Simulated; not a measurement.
Start of a relaxation of (Hf,Ti)O2 alloy cell HfTiO4 (polar orthorhombic (Pca2_1) start), prepared with a machine-learned potential:

```yaml
crystal:
  lattice:
    - [5.52012, 0.00000, 0.00000]
    - [0.00000, 9.62295, 0.00000]
    - [0.00000, 0.00000, 5.05657]
  atoms:
    - { symbol: Ti, position: [0.57458, 0.36996, 0.27971] }
    - { symbol: Hf, position: [0.54310, 0.88425, 0.32048] }
    - { symbol: Ti, position: [0.92542, 0.36996, 0.77971] }
    - { symbol: Hf, position: [0.95690, 0.88425, 0.82048] }
    - { symbol: Ti, position: [0.42542, 0.13004, 0.77971] }
    - { symbol: Hf, position: [0.45690, 0.61575, 0.82048] }
    - { symbol: Ti, position: [0.07458, 0.13004, 0.27971] }
    - { symbol: Hf, position: [0.04310, 0.61575, 0.32048] }
    - { symbol: O, position: [0.83226, 0.48977, 0.07993] }
    - { symbol: O, position: [0.85194, 0.00087, 0.14873] }
    - { symbol: O, position: [0.66774, 0.48977, 0.57993] }
    - { symbol: O, position: [0.64806, 0.00087, 0.64872] }
    - { symbol: O, position: [0.16774, 0.01023, 0.57993] }
    - { symbol: O, position: [0.14805, 0.49913, 0.64872] }
    - { symbol: O, position: [0.33226, 0.01023, 0.07993] }
    - { symbol: O, position: [0.35195, 0.49913, 0.14873] }
    - { symbol: O, position: [0.38135, 0.23393, 0.44349] }
    - { symbol: O, position: [0.34595, 0.73263, 0.49568] }
    - { symbol: O, position: [0.11866, 0.23393, 0.94349] }
    - { symbol: O, position: [0.15405, 0.73263, 0.99567] }
    - { symbol: O, position: [0.61866, 0.26607, 0.94349] }
    - { symbol: O, position: [0.65405, 0.76737, 0.99567] }
    - { symbol: O, position: [0.88134, 0.26607, 0.44349] }
    - { symbol: O, position: [0.84595, 0.76737, 0.49568] }
```

All values below come from PBE (plane waves to 420 eV, PAW). No spin–orbit coupling; the runs are not spin-polarised. Its k-point mesh 4×2×4, Fermi–Dirac width 0.01 eV.

Held fixed: nothing of the cell; free forces relaxed under 0.03 eV/Å.

What does it relax into, and how much energy is released?

The energy falls by 0.053 eV, and the end has space group Pca2_1, which the start had and the run cannot lower.

```yaml
crystal:
  lattice:
    - [5.60376, 0.00000, 0.00000]
    - [0.00000, 9.55391, 0.00000]
    - [0.00000, 0.00000, 5.08161]
  atoms:
    - { symbol: Ti, position: [0.57667, 0.36838, 0.28294] }
    - { symbol: Hf, position: [0.55102, 0.88429, 0.31267] }
    - { symbol: Ti, position: [0.92333, 0.36838, 0.78294] }
    - { symbol: Hf, position: [0.94898, 0.88429, 0.81267] }
    - { symbol: Ti, position: [0.42333, 0.13162, 0.78294] }
    - { symbol: Hf, position: [0.44898, 0.61571, 0.81267] }
    - { symbol: Ti, position: [0.07667, 0.13162, 0.28294] }
    - { symbol: Hf, position: [0.05102, 0.61571, 0.31267] }
    - { symbol: O, position: [0.84363, 0.48322, 0.08830] }
    - { symbol: O, position: [0.85974, 0.00076, 0.14670] }
    - { symbol: O, position: [0.65637, 0.48322, 0.58830] }
    - { symbol: O, position: [0.64026, 0.00076, 0.64670] }
    - { symbol: O, position: [0.15637, 0.01678, 0.58830] }
    - { symbol: O, position: [0.14026, 0.49924, 0.64670] }
    - { symbol: O, position: [0.34363, 0.01678, 0.08830] }
    - { symbol: O, position: [0.35974, 0.49924, 0.14670] }
    - { symbol: O, position: [0.37912, 0.23794, 0.44845] }
    - { symbol: O, position: [0.34792, 0.73413, 0.48894] }
    - { symbol: O, position: [0.12088, 0.23794, 0.94845] }
    - { symbol: O, position: [0.15208, 0.73413, 0.98894] }
    - { symbol: O, position: [0.62088, 0.26206, 0.94845] }
    - { symbol: O, position: [0.65208, 0.76587, 0.98894] }
    - { symbol: O, position: [0.87912, 0.26206, 0.44845] }
    - { symbol: O, position: [0.84792, 0.76587, 0.48894] }
```
